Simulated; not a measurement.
## Converging the k-point mesh: a (110) slab of W (cut from a parent of space group no. 229; 5 atoms in the cell)

```xyz
5
Lattice="2.7230 0.0000 0.0000 -3.6306 2.5672 0.0000 0.0000 0.0000 22.8932" Properties=species:S:1:pos:R:3 pbc="T T T"
W      0.0000     0.0000     7.0000
W      0.9077     1.2836     9.2233
W      0.0000     0.0000    11.4466
W      0.9077     1.2836    13.6699
W      0.0000     0.0000    15.8932
```

Level of theory: PBE (plane waves, PAW).

Base settings: basis.ecutwfc = 420 eV; kpoints.mp_grid.grid = 10 10 1; hamiltonian.xc = pbe; hamiltonian.pseudopotentials = {kind: paw} (the program's default PAW files); scf.occupations.method = fermi_dirac; scf.occupations.width = 0.1 eV.

Only quantities that move along the ladder and can be compared are tabulated.

The count of work is k-points × plane waves × bands × iterations; it is no time. 

The starting cell has typed, rounded lattice constants, without a prior relaxation at this level. The slab is cut from that crystal, and its faces are unrelaxed. Its lattice was rescaled by up to half a per cent. Spin polarisation is off.

Steps (kpoints.mp_grid.grid): 4 4 1; 5 5 1; 6 6 1; 7 7 1; 8 8 1; 9 9 1; 10 10 1; 11 11 1; 13 13 1; 15 15 1; 17 17 1; 20 20 1; 24 24 1; 28 28 1; 33 33 1; 39 39 1; 45 45 1; 53 53 1.

Q: What is the coarsest kpoints.mp_grid.grid that holds the forces within 0.01 eV/Å of the last step, with all finer ones?

A: 20 20 1, at 0.15 of the last step's count of work; the step before is off by 0.014 eV/Å.

Q: What is the coarsest kpoints.mp_grid.grid that holds the free energy within 0.5 meV/atom of the last step, with all finer ones?

A: 24 24 1, at 0.22 of the last step's count of work; the step before is off by 0.65 meV/atom.

```tsv
kpoints.mp_grid.grid	free energy less the last step's (meV/atom)	largest difference of a force vector from the last step's (eV/Å)	count of work / last
4 4 1	29.20	0.389	0.011
5 5 1	-6.97	0.081	0.014
6 6 1	-11.29	0.110	0.018
7 7 1	14.49	0.063	0.022
8 8 1	4.13	0.026	0.029
9 9 1	-5.87	0.017	0.034
10 10 1	5.82	0.047	0.043
11 11 1	3.03	0.015	0.049
13 13 1	-1.99	0.006	0.067
15 15 1	1.86	0.021	0.088
17 17 1	-1.05	0.014	0.11
20 20 1	-0.65	0.001	0.15
24 24 1	-0.10	0.006	0.22
28 28 1	-0.02	0.003	0.29
33 33 1	0.01	0.002	0.40
39 39 1	0.02	0.001	0.55
45 45 1	-0.02	0.000	0.73
53 53 1	0.00	0.000	1.0
```

Keys are those of the program.
